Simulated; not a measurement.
Consider the energy of the reaction as written. Reaction: 1/2 cell B → cell A. Negative: the products are lower in energy.

Cell A: a slab of HfO2 (P4₂/nmc) cut along (101), 18 atoms, rectangular cell of 3.60 × 6.38 Å (23.0 Å²), symmetry P2₁/m within 0.02 Å, 7.6 Å thick under 16 Å of vacuum, in-plane vectors held at the crystal's; planes from bottom to top: (O2 | Hf2 | O2) × 3; all atoms within 0.5 Å of the crystal's sites, in a cell too small to show a reconstruction; spin state with PBE: run without spin, k-point mesh 8×5×1.
```xyz
18
Lattice="3.6044 0.0000 0.0000 0.0000 6.3800 0.0000 0.0000 0.0000 23.7492" Properties=species:S:1:pos:R:3 pbc="T T T"
Hf     1.8022     3.5906     8.8922
Hf     0.0000     0.2489     9.0440
O      1.8022     5.4861     8.0926
O      1.8022     1.2018     9.5568
O      0.0000     4.7960     9.8826
O      0.0000     2.7073     8.2656
Hf     1.8022     1.4803    11.7909
Hf     0.0000     4.5599    11.9583
O      1.8022     3.3682    10.9940
O      1.8022     5.4699    12.5164
O      0.0000     2.6719    12.7553
O      0.0000     0.5702    11.2328
Hf     1.8022     5.7912    14.7053
Hf     0.0000     2.4495    14.8571
O      1.8022     1.2441    13.8666
O      1.8022     3.3328    15.4836
O      0.0000     0.5540    15.6566
O      0.0000     4.8383    14.1925
```

Cell B: a slab of HfO2 (P2₁/c) cut along (1 1 -1), 36 atoms, oblique cell of 7.33 × 6.78 Å (44.6 Å²), symmetry P-1 within 0.02 Å, 8.9 Å thick under 16 Å of vacuum, in-plane vectors held at the crystal's; planes from bottom to top: O | Hf4O4 | O3 | Hf4O8 | O3 | Hf4O4 | O; all atoms within 0.5 Å of the crystal's sites, in a cell too small to show a reconstruction; spin state with PBE: run without spin, k-point mesh 4×4×1.
```
CELL_PARAMETERS angstrom
      7.33489     0.00000     0.00000
      2.99960     6.08400     0.00000
      0.00000     0.00000    24.84363
ATOMIC_POSITIONS crystal
  Hf 0.16120 0.12740 0.38052
  Hf 0.60755 0.17760 0.35867
  Hf 0.05152 0.68891 0.36903
  Hf 0.60894 0.63699 0.37902
  O  0.58450 0.36648 0.42262
  O  0.93021 0.04267 0.36094
  O  0.62483 0.42707 0.32163
  O  0.29460 0.77857 0.36616
  O  0.93979 0.45019 0.40085
  O  0.46324 0.00501 0.40914
  O  0.26546 0.34169 0.34418
  O  0.75507 0.80670 0.34031
  Hf 0.52694 0.42843 0.50469
  Hf 0.97945 0.46815 0.48543
  Hf 0.43863 0.98471 0.49531
  Hf 0.98612 0.94498 0.51457
  O  0.94784 0.67536 0.55091
  O  0.29050 0.34540 0.49350
  O  0.01773 0.73777 0.44909
  O  0.67507 0.06773 0.50650
  O  0.31755 0.75487 0.52662
  O  0.84652 0.30649 0.53603
  O  0.64802 0.65827 0.47338
  O  0.11905 0.10665 0.46397
  Hf 0.91404 0.72422 0.63097
  Hf 0.35663 0.77614 0.62098
  Hf 0.80437 0.28573 0.61948
  Hf 0.35802 0.23553 0.64133
  O  0.34074 0.98606 0.67837
  O  0.67097 0.63456 0.63384
  O  0.38107 0.04665 0.57738
  O  0.03535 0.37046 0.63906
  O  0.70011 0.07144 0.65582
  O  0.21050 0.60643 0.65969
  O  0.02578 0.96294 0.59915
  O  0.50233 0.40812 0.59086
```

Plane-wave PAW calculations with the program, its default PAW set, cutoff 420 eV, 500 eV for r2SCAN. The structures are at rest with PBE, within the held lattices; other levels are single points on them. HSE06 runs on coarser k-point meshes, mended by the PBE difference between the two meshes. Neutral cells; Fermi-Dirac smearing of at most 0.05 eV in the solids, energies taken to zero width. The lattices are those relaxed with PBE, so at other levels the solids can be strained, which adds to the spread. Larger cells are relaxed from a start prepared with the learned potential CHGNet, on a coarser mesh till forces fall under 0.03 eV/Å, which some starts already meet. A dispersion term (D3(BJ), or D4 for r2SCAN) was computed beside these levels and is taken off wherever the name lacks it. No zero-point or thermal terms. No structure search was made; lower ones may exist. The runs are scalar-relativistic, without spin-orbit coupling. Values are for these cell sizes. The cells' k-point meshes differ in density, so the last digit is unsettled.

**Question.** Predict the value from HSE06.

**Answer.** 1.29 eV, for 1/2 cell B → cell A.

**Question.** What do the other levels give, and how wide is the spread?

**Answer.** 
```
Functional  value (eV)  less HSE06
----------  ----------  ----------
PBE               1.30        0.01
r2SCAN            1.26       -0.03
```

The levels shown span only 0.04 eV, too little to tell them apart.
